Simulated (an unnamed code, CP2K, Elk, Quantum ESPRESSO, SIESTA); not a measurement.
**One structure in several programs: LuIn3 (P1, 4 atoms in the cell)**

Self-consistent single point, at a second geometry (atoms moved at random). First geometry:

```
LuIn3
1.0
    4.57392     0.00000     0.00000
    0.00000     4.57392     0.00000
    0.00000     0.00000     4.57392
Lu In
1 3
Direct
  0.00000   0.00000   0.00000
  0.50000   0.00000   0.50000
  0.00000   0.50000   0.50000
  0.50000   0.50000   0.00000
```

Second geometry:
```xyz
4
Lattice="4.5739 0.0000 0.0000 0.0000 4.5739 0.0000 0.0000 0.0000 4.5739" Properties=species:S:1:pos:R:3 pbc="T T T"
Lu    -0.0029     0.0160     0.0005
In     2.3494    -0.0007     2.2809
In    -0.0603     2.3012     2.2502
In     2.2877     2.2574     0.0423
```

Shared settings, as the unnamed code writes them: kpoints.mp_grid.grid = 6 6 6; scf.occupations.method = fermi_dirac; scf.occupations.width = 0.05 eV. Potentials and cutoffs stand in the table.

```json
[
 {"code": "SIESTA", "model": "GGA PBEsol, numerical atomic orbitals DZP, PseudoDojo PBEsol standard norm-conserving potentials (rewritten from UPF to PSML)", "ΔF from the first geometry (meV/atom)": "9.2", "pressure (GPa)": "-2.72", "largest force (eV/Å)": "0.438", "cutoff": "grid 400 Ry"},
 {"code": "CP2K", "model": "PBEsol, GPW, TZVP-MOLOPT-SR-GTH basis, GTH-PBE potentials (GTH_POTENTIALS)", "ΔF from the first geometry (meV/atom)": "8.3", "pressure (GPa)": "-1.34", "largest force (eV/Å)": "–", "cutoff": "grid 500 Ry"},
 {"code": "Elk", "model": "PBEsol, all-electron FP-LAPW, Elk's shipped species files, default APW+lo basis", "ΔF from the first geometry (meV/atom)": "7.9", "pressure (GPa)": "–", "largest force (eV/Å)": "–", "cutoff": "default"},
 {"code": "Quantum ESPRESSO", "model": "PBEsol, PSlibrary ultrasoft (PBE) pseudopotentials", "ΔF from the first geometry (meV/atom)": "7.8", "pressure (GPa)": "-3.25", "largest force (eV/Å)": "0.369", "cutoff": "50 Ry"},
 {"code": "unnamed code", "model": "PBEsol, default PAW files made with PBE", "ΔF from the first geometry (meV/atom)": "7.9", "pressure (GPa)": "-1.96", "largest force (eV/Å)": "0.370", "cutoff": "420 eV"}
]
```

Size of the force on each atom (eV/Å): Sizes of forces hide their directions.

```
code                Lu1    In2    In3    In4
----------------  -----  -----  -----  -----
SIESTA            0.280  0.420  0.438  0.345
Quantum ESPRESSO  0.244  0.352  0.369  0.294
unnamed           0.250  0.357  0.370  0.295
```

A dash marks a value that a program does not give, or that is left out as unsure.

On the unnamed code's run: spin-orbit coupling is off.

The spread over the programs that give each value: ΔF from the first geometry within 1.4 meV/atom; pressure within 1.91 GPa; largest force within 0.069 eV/Å.

SIESTA and CP2K use small atom-centred bases, whose incompleteness enters pressures, forces and empty levels differently from a plane-wave cutoff. Elk treats all electrons, but the usual bases taken here (sphere radii, linearisation, local orbitals, empty states) were not tested for convergence, so the values are no reference for the others. The unnamed code's pressure is given at a fixed set of plane waves, as the other plane-wave codes print theirs; with its correction for the finite basis it is -1.91 GPa. In the pressure, CP2K (by 1.26) lies more than 1 GPa from the median of the plane-wave programs.

The starting cell comes from a database of computed structures (which also holds hypothetical and non-ambient phases and stackings), without a prior relaxation at this level. For this run, on top of that: atoms moved at random.

Keys are those of the unnamed code.
